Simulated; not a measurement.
Coverage and cell size: C on the unreconstructed (111) surface of fcc Pt, one adsorbate a cell, in each cell the lowest of the starts that converged. Energies against an atom of graphite, without dispersion, zero-point or thermal terms; small cells hold the layer to their symmetry. A negative adsorption energy means that the adsorbate is more stable on the surface than in its reference.

The numbers are results of PBE (plane waves to 420 eV, PAW), not measurements. The run at 14 Å² was spin-polarised, had lower symmetry and started with C on top of a Pt atom, far from its end site, so the costs don't show how cost grows with cell size.

```json
[
 {"area an adsorbate, end state": "7 Å², bonded to 3 Pt", "atoms": "5", "E_ads (eV)": "2.69", "height (Å)": "1.09", "Δ work function (eV)": "0.26", "rough cost": "around 40 core-seconds (rough)"},
 {"area an adsorbate, end state": "14 Å², bonded to 3 Pt", "atoms": "9", "E_ads (eV)": "1.52", "height (Å)": "1.05", "Δ work function (eV)": "0.09", "rough cost": "around 50 core-minutes (rough)"},
 {"area an adsorbate, end state": "27 Å², bonded to 3 Pt", "atoms": "17", "E_ads (eV)": "…", "height (Å)": "0.96", "Δ work function (eV)": "…", "rough cost": "very roughly 4 core-minutes"}
]
```

Question: What belongs in the gaps?

Answer: 
- 27 Å², bonded to 3 Pt, E_ads (eV): 0.81
- 27 Å², bonded to 3 Pt, Δ work function (eV): -0.01
